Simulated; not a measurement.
Unnamed-code run on Ta3W (I4mm, 4 atoms in the cell): self-consistent single point.

Level of theory: LDA (PW92), harder PAW files (source: dft) made with PBE (plane waves; the unnamed code).

```xyz
4
Lattice="0.0000 3.2508 3.2508 3.2508 0.0000 3.2508 3.2508 3.2508 0.0000" Properties=species:S:1:pos:R:3 pbc="T T T"
Ta     1.6254     1.6254     1.6254
Ta     4.8763     4.8763     4.8763
Ta     3.2508     3.2508     3.3008
W      0.0000     0.0000     0.0000
```

Reference input (self-consistent single point, DFT, LDA (PW92), plane waves, PAW files made with PBE): basis.ecutwfc = 420 eV; kpoints.mp_grid.grid = 7 7 7; hamiltonian.xc = lda; hamiltonian.pseudopotentials = {kind: paw} (the program's default PAW files); scf.occupations.method = gaussian; scf.occupations.width = 0.1 eV. This run's input differs from it in these lines:

Unnamed-code input:
```diff
@@ -11,3 +11,3 @@
 basis:
-  ecutwfc: 420.0
+  ecutwfc: 340.0
 kpoints:
@@ -16,3 +16,3 @@
   xc: lda
-  pseudopotentials: { paw: { folder: ./paw }, kind: paw }
+  pseudopotentials: { kind: paw, source: dft }
 scf:
```

Output (repeated stretches shortened):

```
SCF iter   1: F=—  HF=-67112.489329 eV  |F-HF|=—  |Δ(HF+E_count)|=         —  Δρ=2.07e-1  dr2=6.08e1  ethr=3.10e-3  ⟨swp⟩=4.5  Hψ=8775  notcnv=0  defer=6
all-band conjugate gradients solve this SCF's bands
preconditioner: auto → Kerker (q_TF=auto, 2.946 Å⁻¹)
SCF iter   2: F=—  HF=-67095.079103 eV  |F-HF|=—  |Δ(HF+E_count)|=    1.74e1  Δρ=9.01e-2  dr2=1.33e1  ethr=3.10e-3  ⟨swp⟩=3.0  Hψ=7284  notcnv=0  defer=190
   [... lines left out ...]
SCF iter   7: F=—  HF=-67093.357583 eV  |F-HF|=—  |Δ(HF+E_count)|=   1.28e-4  Δρ=2.18e-4  dr2=6.71e-5  ethr=9.26e-8  ⟨swp⟩=2.0  Hψ=4618  notcnv=0  defer=176
SCF iter   8: F=—  HF=-67093.357586 eV  |F-HF|=—  |Δ(HF+E_count)|=   2.89e-6  Δρ=3.73e-5  dr2=7.66e-7  ethr=6.15e-8  ⟨swp⟩=2.0  Hψ=3774  notcnv=0  defer=176
SCF iter   9: F=—  HF=-67093.357586 eV  |F-HF|=—  |Δ(HF+E_count)|=   2.96e-7  Δρ=1.90e-5  dr2=1.19e-7  ethr=9.17e-11  ⟨swp⟩=11.2  Hψ=12918  notcnv=0
SCF iter  10: F=-67093.357586 eV  HF=-67093.357586 eV  |F-HF|=6.14e-8  |Δ(HF+E_count)|=   6.75e-8  Δρ=8.27e-6  dr2=7.14e-8  ethr=9.17e-11  ⟨swp⟩=3.9  Hψ=7956  notcnv=0
SCF 1 converged in 10 iterations: F = -67093.357586 eV  dr2 = 7.14e-8
Free energy (F): -67093.357586 eV
Internal energy: -67093.329151 eV  (E = F + TS)
E sigma→0 (E₀):  -67093.343368 eV
Entropy (-TS):   -0.028435 eV (-7.109 meV/atom)
Fermi energy:    23.654626 eV
--- Forces (eV/Å), atoms counted from 1 ---
  atom   1  Ta    -0.00000000    -0.00000000     0.27625808
  atom   2  Ta    -0.00000000     0.00000000     0.27625808
  atom   3  Ta    -0.00000000     0.00000000     0.59917948
  atom   4  W      0.00000000     0.00000000    -1.15166880
--- Stress (GPa, compression-positive) ---
      -30.586092       0.000000      -0.000000
        0.000000     -30.586092       0.000000
       -0.000000      -0.000000     -28.464421
  P = ⅓ Tr σ = -29.8789 GPa (-298.789 kbar)
  The stress holds the Pulay correction. Without it, at fixed plane waves, as pw.x and ABINIT print it: P = -1788.3552 GPa
```

The run converged in 10 iterations. Against the reference run the pressure goes from -6.91 to -29.88 GPa and the largest force goes from 0.601 to 1.152 eV/Å.

The starting cell comes from a database of computed structures (which also holds hypothetical and non-ambient phases and stackings), without a prior relaxation at this level. Its lattice was rescaled by up to half a per cent. One atom was moved a little off its site on purpose. Spin polarisation is off. The unnamed code's pressure includes its estimate of the finite-basis (Pulay) stress. Without the estimate this run gives -1788.36 GPa. The cutoff lies far below the one recommended for these files, so the pressure and forces of this run are not converged: the force on the moved Ta atom even points away from its site, and the largest force, above 1 eV/Å, is not a property of the geometry. The changes against the reference run are mainly this basis error.
